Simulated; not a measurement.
Functionals compared on the (100) surface of rock-salt TiC, B on all C sites of the top plane (bottom of the slab: a bare face, its two planes held), in the program (plane waves, PAW). The structure was relaxed with PBE; the other rows are single points on it. Cutoff 420 eV.

Model: 12-atom slab, 10.9 Å thick at the start with caps and adatoms (thin: gaps and levels are the slab's own), 12x12x1 mesh, Fermi-Dirac 0.1 eV, dipole correction, 4 atoms held, the rest relaxed; start symmetry kept, larger cells not searched; no spin, no spin-orbit, no U. In PBE it is, or lies within 0.01 eV a 1x1 cell of, the lowest of the 2 structures of its composition computed so far; subsurface sites and larger cells were not tried. These notes are the PBE run's.

| functional | work function of the top face (eV) | rough cost of the single point |
|---|---|---|
| PBE | 5.65 | – |
| RPBE | [?] | very roughly 50 core-seconds |

Task: What belongs in the gaps?

Result: 
- RPBE, work function of the top face (eV): 5.52

The program is an electronic-structure code.
